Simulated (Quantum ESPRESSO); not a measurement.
Quantum ESPRESSO 7.5, DFT, PBE, plane waves, SSSP 1.1.2 efficiency PBE: Al(111) slab of 3 layers, 1x1, atoms displaced, unrelaxed, 3 atoms. Basis and mesh were picked for this test and aren't claimed converged.

```yaml
cell: 2.86, 2.86, 13.68 Å; 90, 90, 60°
distance_to_the_nearest_atom: 2.80 to 2.85 Å
task: scf
k mesh: 16×16×1
ecutwfc: 45 Ry
ecutrho: 360 Ry
occupations: smearing
smearing: mv
degauss: 0.02 Ry
conv_thr: 3e-09 Ry
tprnfor: true
tstress: false
k-point pools (-nk): 8
diagonalization: david (default)
k-points computed: 130
bands: 9
electrons: 9
G-vectors of the density: 75721
FFT grid: 36×36×160
```

Settings of this run: mixing_mode = TF, mixing_beta = 0.2, mixing_ndim = 8; 8 ranks.

```tsv
SCF iteration	band solver's avg # of iterations (first pass)	estimated scf accuracy (Ry)
1	3.9	0.17515471
2	1.4	0.14902420
3	2.0	0.02809503
4	2.4	0.03565430
5	1.5	0.02131631
6	1.0	0.02159044
7	1.2	0.03928669
8	1.7	0.06177199
9	3.0	0.10125917
10	4.5	0.30196330
11	2.9	0.08595287
12	1.6	0.04601681
13	2.0	0.19247456
14	1.4	0.27005469
…	…	…
20	3.1	0.01288595
21	1.7	0.00124040
22	4.0	0.00070946
23	2.7	0.00002963
24	4.6	0.00000715
25	2.7	0.00000790
26	1.0	0.00000218
27	2.3	0.00000103
…	…	…
31	1.2	0.00000017
32	1.0	0.00000011
33	1.0	0.00000007
34	2.0	0.00000004
35	1.0	0.00000003
36	1.5	8.4E-09
37	1.1	5.2E-09
38	2.0	2.4E-09
```

It converged after 38 SCF iterations.

Task: The cycle is slow. Which setting should be changed?

Result: Several could match; the one computed here: mixing_beta = 1 (11 SCF iterations) or mixing_beta = 0.7 (12 SCF iterations) or mixing_mode = plain (14 SCF iterations) or mixing_beta = 0.4 (14 SCF iterations), all else kept. The other changes of this size gave: mixing_mode = local-TF (17); mixing_beta = 0.1 (22). The first change moves the result by: energy equal as printed, forces (largest component) 0.14 meV/Å. Counts are of single runs.
